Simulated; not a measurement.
The parent structure is Ag$_{2}$O (space group Pn-3m, No. 224).

```
Ag2O
1.0
    4.81239     0.00000     0.00000
    0.00000     4.81239     0.00000
    0.00000     0.00000     4.81239
Ag O
4 2
Cartesian
  3.60929   1.20310   3.60929
  1.20310   3.60929   3.60929
  3.60929   3.60929   1.20310
  1.20310   1.20310   1.20310
  0.00000   0.00000   0.00000
  2.40619   2.40619   2.40619
```

Cartesian axes are those of the cell as printed.

Level of theory: plane-wave PAW DFT at the PBE level (unnamed code 420 eV), without spin-orbit coupling.

Now apply this change: every lattice vector is stretched by 2.40 %, atoms relaxed at fixed cell.

Problem. Predict the stress tensor and what it implies for the stiffness.

Solution. Stress of the strained cell less that of the base (GPa, compression positive):
```
   -4.1     0.0     0.0
    0.0    -4.1     0.0
    0.0     0.0    -4.1
```

Then B = −ΔP/(ΔV/V₀) with ΔV/V₀ = 0.0737 gives secant stiffness values (nonlinear terms included at this strain): B ≈ 56 GPa.

As a check, the harmonic strain energy −½ V₀ Δσ:ε is 17 meV/atom; the computed energy rise is 19 meV/atom.

A case with no gap was solved on a k-mesh chosen for an insulator, which is coarse for it. Stability against distortions was not tested. No Hubbard U is applied, and correlation can decide whether such a compound is a metal. The final runs are not spin-polarised.
